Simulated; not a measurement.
Consider the following.

```
LiF
1.0
   -0.01323     2.00482     2.00482
    2.00482    -0.01323     2.00482
    2.00482     2.00482    -0.01323
Li F
1 1
Direct
  0.00000   0.00000   0.00000
  0.50000   0.50000   0.50000
```

The numbers are results of PBE, rigid bands (plane waves, PAW, scalar-relativistic), not measurements. Condition of this run: biaxial stress in (111) of -1.2 GPa (compression positive) (the target of the relaxation). Cell: cell and atoms relaxed with PBEsol, then loaded as said.

Question: What conductivity effective mass do dilute electrons have at 300 K?

Answer: 0.90 mₑ.

Question: What conductivity effective mass do dilute holes have at 300 K, taken from the conductivity averaged over directions?

Answer: 3.5 mₑ. Under this stress the holes are lighter along [111] than within the (111) plane.

Question: And the band gap?

Answer: 9.09 eV at this level; semilocal functionals usually fall short of the measured gap.

Rigid bands, one relaxation time for all states, no polarons. Spin-orbit coupling is left out. Geometry: cell and atoms relaxed with PBEsol.
